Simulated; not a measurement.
Step 1 of the relaxation of O on the C site in rock-salt TiC, charge 0: positions (Å) and forces (eV/Å). These are PBE, PAW (plane waves to 420 eV) values and carry that method's errors. 4×4×4 shifted k-points, no spin polarisation. The relaxation began from host sites. No random moves were made, so the site's symmetry is held.

```
64
Lattice="8.6661 0.0000 0.0000 0.0000 8.6661 0.0000 0.0000 0.0000 8.6661" Properties=species:S:1:pos:R:3:forces:R:3 pbc="T T T"
Ti     0.0000     0.0000     0.0000    0.0000    0.0000   -1.0377
Ti     0.0000     2.1665     2.1665    0.0000    1.0377    0.0000
Ti     2.1665     0.0000     2.1665    1.0377    0.0000    0.0000
Ti     2.1665     2.1665     0.0000    0.0454    0.0454   -0.0454
O      0.0000     0.0000     2.1665    0.0000    0.0000    0.0000
C      0.0000     2.1665     0.0000    0.0000   -0.2185    0.2185
C      2.1665     0.0000     0.0000   -0.2185    0.0000    0.2185
C      2.1665     2.1665     2.1665   -0.2185   -0.2185    0.0000
Ti     0.0000     0.0000     4.3330    0.0000    0.0000    1.0377
Ti     0.0000     2.1665     6.4995    0.0000    0.0199    0.0000
Ti     2.1665     0.0000     6.4995    0.0199    0.0000    0.0000
Ti     2.1665     2.1665     4.3330    0.0454    0.0454    0.0454
C      0.0000     0.0000     6.4995    0.0000    0.0000    0.0000
C      0.0000     2.1665     4.3330    0.0000   -0.2185   -0.2185
C      2.1665     0.0000     4.3330   -0.2185    0.0000   -0.2185
C      2.1665     2.1665     6.4995   -0.0272   -0.0272    0.0000
Ti     0.0000     4.3330     0.0000    0.0000    0.0000   -0.0199
Ti     0.0000     6.4995     2.1665    0.0000   -1.0377    0.0000
Ti     2.1665     4.3330     2.1665    0.0199    0.0000    0.0000
Ti     2.1665     6.4995     0.0000    0.0454   -0.0454   -0.0454
C      0.0000     4.3330     2.1665    0.0000    0.0000    0.0000
C      0.0000     6.4995     0.0000    0.0000    0.2185    0.2185
C      2.1665     4.3330     0.0000   -0.0272    0.0000    0.0272
C      2.1665     6.4995     2.1665   -0.2185    0.2185    0.0000
Ti     0.0000     4.3330     4.3330    0.0000    0.0000    0.0199
Ti     0.0000     6.4995     6.4995    0.0000   -0.0199    0.0000
Ti     2.1665     4.3330     6.4995    0.0133    0.0000    0.0000
Ti     2.1665     6.4995     4.3330    0.0454   -0.0454    0.0454
C      0.0000     4.3330     6.4995    0.0000    0.0000    0.0000
C      0.0000     6.4995     4.3330    0.0000    0.2185   -0.2185
C      2.1665     4.3330     4.3330   -0.0272    0.0000   -0.0272
C      2.1665     6.4995     6.4995   -0.0272    0.0272    0.0000
Ti     4.3330     0.0000     0.0000    0.0000    0.0000   -0.0199
Ti     4.3330     2.1665     2.1665    0.0000    0.0199    0.0000
Ti     6.4995     0.0000     2.1665   -1.0377    0.0000    0.0000
Ti     6.4995     2.1665     0.0000   -0.0454    0.0454   -0.0454
C      4.3330     0.0000     2.1665    0.0000    0.0000    0.0000
C      4.3330     2.1665     0.0000    0.0000   -0.0272    0.0272
C      6.4995     0.0000     0.0000    0.2185    0.0000    0.2185
C      6.4995     2.1665     2.1665    0.2185   -0.2185    0.0000
Ti     4.3330     0.0000     4.3330    0.0000    0.0000    0.0199
Ti     4.3330     2.1665     6.4995    0.0000    0.0133    0.0000
Ti     6.4995     0.0000     6.4995   -0.0199    0.0000    0.0000
Ti     6.4995     2.1665     4.3330   -0.0454    0.0454    0.0454
C      4.3330     0.0000     6.4995    0.0000    0.0000    0.0000
C      4.3330     2.1665     4.3330    0.0000   -0.0272   -0.0272
C      6.4995     0.0000     4.3330    0.2185    0.0000   -0.2185
C      6.4995     2.1665     6.4995    0.0272   -0.0272    0.0000
Ti     4.3330     4.3330     0.0000    0.0000    0.0000   -0.0133
Ti     4.3330     6.4995     2.1665    0.0000   -0.0199    0.0000
Ti     6.4995     4.3330     2.1665   -0.0199    0.0000    0.0000
Ti     6.4995     6.4995     0.0000   -0.0454   -0.0454   -0.0454
C      4.3330     4.3330     2.1665    0.0000    0.0000    0.0000
C      4.3330     6.4995     0.0000    0.0000    0.0272    0.0272
C      6.4995     4.3330     0.0000    0.0272    0.0000    0.0272
C      6.4995     6.4995     2.1665    0.2185    0.2185    0.0000
Ti     4.3330     4.3330     4.3330    0.0000    0.0000    0.0133
Ti     4.3330     6.4995     6.4995    0.0000   -0.0133    0.0000
Ti     6.4995     4.3330     6.4995   -0.0133    0.0000    0.0000
Ti     6.4995     6.4995     4.3330   -0.0454   -0.0454    0.0454
C      4.3330     4.3330     6.4995    0.0000    0.0000    0.0000
C      4.3330     6.4995     4.3330    0.0000    0.0272   -0.0272
C      6.4995     4.3330     4.3330    0.0272    0.0000   -0.0272
C      6.4995     6.4995     6.4995    0.0272    0.0272    0.0000
```

The cell's energy here lies 0.15 eV above the relaxed end, reached after 4 steps.
